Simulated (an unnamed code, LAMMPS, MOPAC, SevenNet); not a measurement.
Ladder of methods for the TO(Γ) frequency of CsCl-type CsCl

Reference value: 106 ± 0.7 cm⁻¹ (measured, temperature not stated, not corrected to a static lattice, our sources range from 99 to 106; as tabulated in Nardelli et al. (1994), arXiv:cond-mat/9408044).

```csv
level (code),value (cm⁻¹),cell (Å³/atom)
"ionic model joung2008 (rigid ions, set for SPC/E water, LAMMPS)",114,29.91
PM6 semi-empirical Hartree-Fock (MOPAC),133,37.02
SevenNet-0,64,37.29
SevenNet-l3i5,68,37.51
LDA (unnamed code),111,31.28
PBE (unnamed code),[?],37.19
r²SCAN (unnamed code),[?],35.48
```

**Question.** Fill in the missing entries.

**Answer.** 
- PBE (unnamed code), value (cm⁻¹): 74
- r²SCAN (unnamed code), value (cm⁻¹): 95

Differences against the reference: ionic model joung2008 +7.5 %, PM6 semi-empirical Hartree-Fock (MOPAC) +25 %, SevenNet-0 -40 %, SevenNet-l3i5 -36 %, LDA +4.7 %, PBE -30 %, r²SCAN -10.4 %.

Once the reference is moved by up to 6.4 % (a margin picked here for doubts on the reference and the settings, and for temperature and zero-point motion) and values within 0.7 % count as equal, the nearest can be LDA (+4.7 %), ionic model joung2008 (+7.5 %) or r²SCAN (-10.4 %). Of all the levels shown, SevenNet-0 (-40 %) misses by most.

The reference isn't brought to a static lattice, while the calculations are for one, so the differences are not the levels' errors alone.  PM6 semi-empirical Hartree-Fock (MOPAC): the method was fitted mainly to molecules. PM6 semi-empirical Hartree-Fock (MOPAC): the run uses a supercell at the zone centre in place of a k mesh. Each level is taken at its own relaxed cell. Cutoffs differ between the levels. The unnamed code's density-functional and Hartree–Fock values are scalar-relativistic unless marked +SOC, with PAW data made under PBE.

Empirical potentials (ionic model joung2008) are fitted to chosen data: where that held the value shown, agreement is built in, and what lay outside the fit can be far off. Machine-learned potentials (SevenNet-0, SevenNet-l3i5) are trained on DFT data: a solid inside that data is no test of them.

Differences are worked out from the printed values.
